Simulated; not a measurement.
# Worked example: self-consistent single point of YMg6Al (Amm2, 8 atoms in the cell) in the unnamed code

Method of the run: PBEsol, PAW files made with PBE (plane waves; the unnamed code).

The input file:

Unnamed-code input:
```yaml
# YMg6Al
crystal:
  lattice:
    - [5.017940, 0.000000, 0.000000]
    - [0.000000, 3.291840, 5.661295]
    - [0.000000, -3.291840, 5.661295]
  atoms:
    - { symbol: Y, position: [0.000000, 0.674010, 0.674010] }
    - { symbol: Mg, position: [0.500000, 0.322920, 0.838280] }
    - { symbol: Mg, position: [0.500000, 0.838280, 0.322920] }
    - { symbol: Mg, position: [0.500000, 0.332550, 0.332550] }
    - { symbol: Mg, position: [0.000000, 0.161590, 0.675230] }
    - { symbol: Mg, position: [0.000000, 0.675230, 0.161590] }
    - { symbol: Mg, position: [0.000000, 0.164500, 0.164500] }
    - { symbol: Al, position: [0.500000, 0.830910, 0.830910] }
kpoints:
  mp_grid: { grid: [4, 3, 3] }
hamiltonian:
  xc: pbesol
  pseudopotentials: { paw: { folder: ./paw }, kind: paw }
scf:
  occupations: { method: gaussian, width: 0.1 eV }
output:
  forces: true
  eigenvalues: true
  stress: true
```

Output, abridged:

```
WARN basis.ecutwfc = 420 eV, the default
WARN dft: RAYON_NUM_THREADS=1 ignored (pool sized by the plan → 1); use --threads N
Pseudopotentials: kind: paw
Pseudopotential: Y, paw, valence charge 11
Pseudopotential: Mg, paw, valence charge 10
Pseudopotential: Al, paw, valence charge 3
Crystal: 8 atoms, lattice volume = 187.029 Å³
Basis set: ecut = 420 eV, 3649 PW (Γ), exchange–correlation on 72×90×90 points (8 copies of the dense FFT grid, shifted against one another)
Bands: 45, of which v1, the nominal top of the filled ones, is band 37 counted from 1 (36 counted from 0)
Symmetry: 4 space group operations
Space group: Amm2 (ITA 38), of the structure as read, at distance tolerance 5.7e-5 Å
k-points: 12 of 36 (time reversal used)
PAW frozen core: Y, regenerated for the run's functional, and the local potential with it
PAW frozen core: Mg, regenerated for the run's functional, and the local potential with it
PAW frozen core: Al, regenerated for the run's functional, and the local potential with it
Initial density: superposition of atomic densities (chi_scale 0.1, normalization cell, long waves kept (reshape's long-wave potential 0.00 eV rms))
Initial wavefunctions: pseudopotential atomic-orbital guess
Eigensolver: davidson
Functional: x = pbesol(κ = 0.804, μ = 0.12345679012345678), c = pbesol(β = 0.046)
SCF iter   1: F=—  HF=-15792.979271 eV  |F-HF|=—  |Δ(HF+E_count)|=         —  Δρ=2.43e-2  dr2=5.17e0  ethr=3.10e-3  ⟨swp⟩=8.2  Hψ=2389  notcnv=0
all-band conjugate gradients solve this SCF's bands
preconditioner: auto → Kerker (q_TF=auto, 2.338 Å⁻¹)
SCF iter   2: F=—  HF=-15792.345736 eV  |F-HF|=—  |Δ(HF+E_count)|=   6.34e-1  Δρ=1.36e-2  dr2=1.23e0  ethr=3.10e-3  ⟨swp⟩=2.4  Hψ=724  notcnv=0  defer=17
SCF iter   3: F=—  HF=-15792.084500 eV  |F-HF|=—  |Δ(HF+E_count)|=   2.61e-1  Δρ=4.72e-3  dr2=1.10e-1  ethr=1.66e-3  ⟨swp⟩=2.2  Hψ=670  notcnv=0  defer=17
SCF iter   4: F=—  HF=-15792.055076 eV  |F-HF|=—  |Δ(HF+E_count)|=   2.94e-2  Δρ=8.83e-4  dr2=1.80e-3  ethr=1.49e-4  ⟨swp⟩=2.0  Hψ=697  notcnv=0  defer=17
SCF iter   5: F=—  HF=-15792.054835 eV  |F-HF|=—  |Δ(HF+E_count)|=   2.41e-4  Δρ=1.63e-4  dr2=9.19e-5  ethr=2.43e-6  ⟨swp⟩=2.1  Hψ=988  notcnv=0  defer=17
SCF iter   6: F=—  HF=-15792.054711 eV  |F-HF|=—  |Δ(HF+E_count)|=   1.24e-4  Δρ=4.33e-5  dr2=3.68e-6  ethr=1.24e-7  ⟨swp⟩=2.0  Hψ=910  notcnv=0  defer=17
SCF iter   7: F=—  HF=-15792.054709 eV  |F-HF|=—  |Δ(HF+E_count)|=   1.59e-6  Δρ=1.24e-5  dr2=3.82e-7  ethr=4.97e-9  ⟨swp⟩=2.0  Hψ=961  notcnv=0  defer=17
SCF iter   8: F=-15792.054709 eV  HF=-15792.054709 eV  |F-HF|=8.15e-9  |Δ(HF+E_count)|=   1.22e-7  Δρ=2.69e-6  dr2=1.82e-8  ethr=1.35e-10  ⟨swp⟩=10.6  Hψ=2172  notcnv=0
SCF 1 converged in 8 iterations: F = -15792.054709 eV  dr2 = 1.82e-8
SCF converged after 8 iterations
Free energy (F): -15792.054709 eV
Harris-Foulkes:  -15792.054709 eV  (|F-HF|=8.15e-9)
Internal energy: -15792.028948 eV  (E = F + TS)
E sigma→0 (E₀):  -15792.041828 eV
Entropy (-TS):   -0.025761 eV (-3.220 meV/atom)
Fermi energy:    6.284814 eV
--- Per-component energies (eV) ---
  E_band       = -2234.874793
  E_kinetic    = 752.289801
  E_local      = -11147.306626  (includes V_loc(G=0)·N_el)
  E_nonlocal   = 1214.501567
  E_hartree    = 3838.889832
  E_xc         = -367.755006
  E_vxc        = -432.683285  (∫ρ·V_xc dr)
  E_paw        = -4960.817880  (= ΣΔE_a)
  E_vpaw       = -299.454092  (= ΣTr[D̂ρ^β])
  E_aug_tail   = -0.000879  (compensation charges beyond the density's cutoff)
  E_ewald      = -5122.350845
  E_core_change = 0.521086  (= ΣΔE_core)
  E_smearing   = -0.025761  (= −TS)
  E_closure    = -0.000000  (closes the sum)
  Σ components = -15792.054709   (vs F -15792.054709, Δ=0.00e0)
--- Forces (eV/Å), atoms counted from 1 ---
  atom   1  Y     -0.00000000     0.00000000    -0.00527794
  atom   2  Mg    -0.00000000    -0.01132040    -0.04415091
  atom   3  Mg    -0.00000000     0.01132040    -0.04415091
  atom   4  Mg     0.00000000     0.00000000    -0.00296892
  atom   5  Mg    -0.00000000    -0.02299184    -0.00298680
  atom   6  Mg     0.00000000     0.02299184    -0.00298680
  atom   7  Mg     0.00000000     0.00000000     0.06157979
  atom   8  Al    -0.00000000     0.00000000     0.04095249
  max |Σ_I F_I| component: 1.00e-5 eV/Å
--- Stress (GPa, compression-positive) ---
       -1.099513       0.000000       0.000000
        0.000000      -0.611648      -0.000000
        0.000000      -0.000000      -0.877702
  P = ⅓ Tr σ = -0.8630 GPa (-8.630 kbar)
  The stress holds the Pulay correction. Without it, at fixed plane waves, as pw.x and ABINIT print it: P = -0.8703 GPa
--- Band table (eV; the first three rows and the last of 12) ---
  k-point 0: bands = ["-69.5776", "-69.1589", "-69.1583", "-69.1221", "-69.1214", "-68.9980", "-36.5198", "-36.5193", "-36.5174", "-36.2383", "-36.1096", "-36.1031", "-36.1026", "-36.1010", "-36.0992", "-36.0983", "-36.0841", "-36.0743", "-36.0628", [...]
  k-point 1: bands = ["-69.5776", "-69.1588", "-69.1584", "-69.1220", "-69.1215", "-68.9980", "-36.5198", "-36.5193", "-36.5174", "-36.2395", "-36.1077", "-36.1033", "-36.1025", "-36.1007", "-36.1002", "-36.0995", "-36.0818", "-36.0762", "-36.0627", [...]
  k-point 2: bands = ["-69.5776", "-69.1589", "-69.1583", "-69.1221", "-69.1214", "-68.9980", "-36.5197", "-36.5193", "-36.5173", "-36.2399", "-36.1096", "-36.1033", "-36.1026", "-36.1009", "-36.0992", "-36.0983", "-36.0839", "-36.0742", "-36.0629", [...]
  k-point 11: bands = ["-69.5776", "-69.1588", "-69.1584", "-69.1220", "-69.1216", "-68.9980", "-36.5198", "-36.5193", "-36.5174", "-36.2412", "-36.1085", "-36.1042", "-36.1034", "-36.1009", "-36.0996", "-36.0965", "-36.0812", "-36.0758", [...]
```

The run converged in 8 iterations.

The starting cell comes from a database of computed structures (which also holds hypothetical and non-ambient phases and stackings), without a prior relaxation at this level. The unnamed code's pressure includes its estimate of the finite-basis (Pulay) stress.
